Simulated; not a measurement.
Density of states of MoTe₂ (P6_3/mmc) below the valence band maximum, PBEsol+D3BJ with spin-orbit coupling, rigid bands run with an electronic-structure code; cell volume 136.2 Å³.

| energy from edge (eV) | 10⁻³ states/eV/cell |
|---|---|
| 0.006 | 394 |
| 0.031 | 752 |
| 0.056 | 1240 |
| 0.081 | 1970 |
| 0.106 | 1220 |
| 0.131 | 979 |
| 0.156 | 875 |
| 0.181 | 896 |
| 0.206 | 954 |
| 0.231 | 1010 |
| 0.256 | 1310 |
| 0.281 | 1560 |
| 0.319 | 1970 |
| 0.344 | 2360 |
| 0.369 | 3110 |
| 0.394 | 3420 |
| 0.419 | 3580 |
| 0.444 | 3780 |
| 0.469 | 4050 |
| 0.494 | 4490 |
| 0.519 | 4730 |
| 0.544 | 4330 |
| 0.569 | 4380 |
| 0.594 | 4660 |

Q: What effective density of states at 300 K does this give (∫ g(E) exp(−E/k_BT) dE, both spins, divided by the cell's size)?

A: 1.3e20 cm⁻³, a density-of-states mass of 3.1 mₑ, valleys and band degeneracy included.

Geometry: cell and atoms relaxed with PBEsol+D3(BJ).

PBEsol with a dispersion correction tends to overbind, so the cell can be several per cent short, in bad cases over ten, which usually narrows a gap: MoTe2 (P6_3/mmc).
